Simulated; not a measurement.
Cell and atoms of amorphous silicon carbide (Si$_{24}$C$_{40}$):

```xyz
64
Lattice="8.9149 0.0000 0.0000 0.0000 8.9149 0.0000 0.0000 0.0000 8.9149" Properties=species:S:1:pos:R:3 pbc="T T T"
Si     6.8001     2.4472     6.3477
Si     7.9891     5.5830     1.8167
Si     1.9758     4.6395     7.1378
Si     8.6795     4.5462     7.8229
Si     4.7393     1.9659     3.7630
Si     2.6550     5.6305     3.1293
Si     2.4690     2.3182     0.1444
Si     3.8953     8.1506     2.9628
Si     1.5271     7.8243     7.7935
Si     7.5694     4.3118     4.3874
Si     6.4007     8.8202     7.8275
Si     0.9123     2.6034     4.8411
Si     0.4606     3.5002     1.8277
Si     5.7361     6.3111     1.4975
Si     4.0380     7.3611     7.5718
Si     5.3809     6.3913     4.9730
Si     3.6027     2.5925     6.2649
Si     2.5557     1.0455     4.3854
Si     5.9134     3.6936     2.6234
Si     7.1110     2.5771     0.8542
Si     0.6533     0.8324     7.0663
Si     2.4924     6.7144     5.2503
Si     7.2767     8.3367     3.7111
Si     5.0037     4.1092     8.5447
C      8.0112     2.3769     4.4979
C      0.8790     7.5968     2.4752
C      0.6316     1.6964     8.7933
C      4.6862     4.6645     1.4509
C      3.8197     5.3717     4.6625
C      7.7772     0.5226     6.5988
C      6.2844     5.4568     6.4808
C      8.6269     6.9310     3.1520
C      7.2652     4.3872     6.2709
C      5.9462     1.3243     0.1371
C      4.5312     8.0043     5.7969
C      4.7776     0.9492     0.9422
C      5.2058     1.6576     5.6425
C      1.9581     1.6794     6.0651
C      5.5556     0.1633     6.0349
C      2.3182     3.5341     1.5446
C      0.3228     0.8218     1.1240
C      3.2042     4.1531     5.1591
C      8.7163     6.0469     0.1729
C      8.7998     5.7459     4.0467
C      1.7328     4.2423     5.0774
C      5.6293     7.2826     3.1704
C      5.8582     5.6965     7.7945
C      2.4762     6.4076     7.0634
C      0.3423     7.3164     0.1539
C      3.0641     8.5931     8.5014
C      3.3182     3.5173     7.8627
C      3.3777     8.2723     4.7977
C      3.4931     0.7740     0.2324
C      4.6525     0.7735     2.3123
C      5.6540     7.0237     8.4930
C      1.2632     5.4738     4.3956
C      8.7722     1.6555     2.2401
C      6.9884     8.7493     5.5841
C      8.7650     3.0412     0.0676
C      0.4316     8.3385     1.2497
C      3.2450     4.4861     1.8582
C      7.9968     1.3206     3.3802
C      2.2669     7.3035     2.5232
C      6.0382     2.6183     8.1820
```

Computed with PBE, scalar-relativistic without spin-orbit coupling (plane waves to 420 eV, PAW).

It comes from a melt-quench run on a machine-learned potential (CHGNet), relaxed afterwards by DFT. It is the lowest in DFT energy of 2 quenches. It is a model cell: composition and starting density were chosen by hand, and all elements were melted together. No dispersion term was used. A short ab initio anneal came between quench and relaxation. Its density started from a set value of 2.76 and ended at 2.71 g/cm³. The quench (nominally 860 K/ps over its main leg) was far faster than any real one, so the model tends to hold more defects than a real film. One small periodic cell is one sample of the glass; other quenches scatter about these values. The volume was free in the relaxation, at fixed shape. Stress components on the final sampling reach 1.9 GPa. On a 2×2×2 Γ-centred mesh force components of up to 0.25 eV/Å stay, since the relaxation ran on one k-point at (1/4, 1/4, 1/4).

Cut-offs for bonds: Si-Si 2.66 Å, Si-C 2.22 Å, C-C 1.76 Å.

Task: Give the coordination numbers, mean bond lengths and angles.

Result: 
```json
{
 "Mean coordination of Si": "4.38 (15 with 4, 9 with 5)",
 "Mean coordination of C": "3.52 (19 with 3, 21 with 4)",
 "Mean Si-C bond": "1.931 Å (spread 0.079 Å, 79 counted)",
 "Mean C-C bond": "1.475 Å (spread 0.062 Å, 31 counted)",
 "Mean Si-Si bond": "2.440 Å (spread 0.120 Å, 13 counted)",
 "Bond angle at Si": "mean 104.3°, spread 24.5°",
 "Bond angle at C": "mean 111.8°, spread 14.9°"
}
```
